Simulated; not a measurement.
The parent structure is MnSi (space group P2_13, No. 198; a = 4.5182 Å; ferromagnetic). Axes: x, y, z lie along the cube axes.

(Cell as relaxed with PBE.)

Levels (PAW, earlier PAW set): PBE (420 eV, spin-orbit coupling left out); r2SCAN (500 eV, scalar-relativistic without spin-orbit coupling).

Each level relaxes its own structure.

```tsv
base	PBE	r2SCAN
volume per atom	11.53 Å³	11.85 Å³
lattice parameter a	4.518 Å	4.560 Å
band gap	zero	zero
largest site moment	0.98 μB	2.19 μB
```

Perturbation: compressive biaxial strain of 4.44 % in the plane normal to [001], as in epitaxy on a mismatched substrate; the out-of-plane cell vector and the atoms relax.

| quantity | PBE | r2SCAN |
|---|---|---|
| pressure (mean of the normal stresses, compression positive) | 14.8 GPa | 13.5 GPa |
| magnetic state | ferromagnetic | ferromagnetic |
| band gap | zero | zero |
| shortest interatomic distance | 2.242 Å | 2.283 Å |

PBE's pressure lies 1.3 GPa above r2SCAN's; PBE's shortest interatomic distance lies 0.041 Å below r2SCAN's (1.8 %); the two agree on the magnetic state and band gap. Neither level is exact; r2SCAN is the comparison here, not a measurement.

The magnetic state is the one reached from the starting moments; the real material's order can differ, and small cells can't hold many antiferromagnetic ones. Without a gap, meshes like the base's 10×10×10 leave anisotropic stresses uncertain by several tenths of a GPa, and small strain energies with them. Whether these cells are dynamically stable was not tested.
